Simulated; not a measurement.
For YSi (model structure, started from the WC type, P-6m2, No. 187, 2 atoms in the cell), PBEsol (PAW) gives:

```
Property               Value
-------------------  -------
lattice parameter a  3.570 Å
lattice parameter c  4.175 Å
```

Task: What does r²SCAN (plane waves, PAW) give for the same quantities?

Result: 
- lattice constant a: 3.749 Å (increases by 5.0 %)
- lattice parameter c: 4.059 Å (falls by 2.8 %)

Changes are worked out from the printed values.

Unless a cell is named, each level is at its own relaxed cell (PBEsol 23.04, r²SCAN 24.71 Å³/atom).

The crystal itself was run without spin with r²SCAN; a magnetic state was not tried in these runs.

The program's density-functional and Hartree–Fock values are scalar-relativistic unless marked +SOC, with PAW data made under PBE.

A model structure was made by putting elements into a prototype or built by hand; it is no filed structure, need not be a known phase, and can be a saddle point held by its symmetry.
